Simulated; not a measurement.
Defect: Al vacancy in ScAl3 (Pm-3m), neutral cell. Level of theory: PBE, PAW (plane waves to 420 eV).

32-site cell at the relaxed PBE lattice, a 2×2×2 k-point mesh shifted by half a step, smearing 0.10 eV, spin-restricted, no finite-size correction. No zero-point or tunnelling terms. Forms of the defect that were not tried may lie lower.

Barriers: single points on a 4×4×4 k-point mesh shifted by half a step at the bands' geometries (they differ from the bands' own by up to 0.09 eV, and are uncertain by about as much).

Relaxed starting cell (atoms counted from 1):

```xyz
31
Lattice="8.2138 0.0000 0.0000 0.0000 8.2138 0.0000 0.0000 0.0000 8.2138" Properties=species:S:1:pos:R:3 pbc="T T T"
Sc    -0.0219    -0.0010    -0.0031
Sc    -0.0229    -0.0021     4.1340
Sc    -0.0037     4.1058     0.0160
Sc    -0.0020     4.1058     4.1171
Sc     4.1168    -0.0009    -0.0041
Sc     4.1162    -0.0010     4.1353
Sc     4.0977     4.1061     0.0157
Sc     4.0976     4.1051     4.1152
Al     2.0474    -0.0014     6.1722
Al     2.0466     4.1042     2.0653
Al     2.0479     4.1054     6.1734
Al     6.1513    -0.0021     2.0649
Al     6.1542    -0.0013     6.1722
Al     6.1547     4.1054     2.0658
Al     6.1540     4.1052     6.1719
Al     0.0092     2.0332     2.0663
Al    -0.0011     2.0573     6.1733
Al     0.0092     6.1772     2.0659
Al    -0.0016     6.1539     6.1731
Al     4.0843     2.0333     2.0658
Al     4.0958     2.0581     6.1722
Al     4.0821     6.1791     2.0658
Al     4.0962     6.1529     6.1720
Al     2.0469     2.0334     0.0282
Al     2.0475     2.0331     4.1034
Al     2.0470     6.1784     0.0287
Al     2.0473     6.1780     4.1040
Al     6.1535     2.0572     0.0179
Al     6.1549     2.0573     4.1144
Al     6.1527     6.1540     0.0172
Al     6.1539     6.1527     4.1143
```

End state 1 differs by these moves (Å; atoms that move under 0.08 Å are left out):

```
atom  element     Δx    Δy    Δz
----  -------  -----  ----  ----
22         Al  -2.01  2.01  0.00
```

Task: Estimate the forward and backward barriers to end state 1 that PBE, PAW returns for this input.

Result: forward 0.86 eV, backward 0.86 eV; at the saddle point atom 22 has neighbours 2 Al at 2.58, 2 Al at 3.00; 2 Sc at 2.78 Å. The saddle point's order was not checked, and it lies on a symmetry element of the cell, where a band can be held.

End state 2 differs by these moves (Å; atoms that move under 0.08 Å are left out):

```json
[
 {"atom": "1", "element": "Sc", "Δx": "1.92", "Δy": "0.00", "Δz": "1.92"},
 {"atom": "9", "element": "Al", "Δx": "-0.06", "Δy": "0.00", "Δz": "0.11"},
 {"atom": "12", "element": "Al", "Δx": "0.11", "Δy": "0.00", "Δz": "-0.06"},
 {"atom": "13", "element": "Al", "Δx": "0.06", "Δy": "0.00", "Δz": "0.06"}
]
```

Task: Predict the forward and backward barriers to end state 2 from PBE, PAW.

Result: forward 1.81 eV, backward 0.47 eV; at the saddle point atom 1 has neighbours 4 Al at 2.72, 2 Al at 3.25; Sc at 3.22, Sc at 3.23 Å. The saddle point's order was not checked, and it lies on a symmetry element of the cell, where a band can be held.
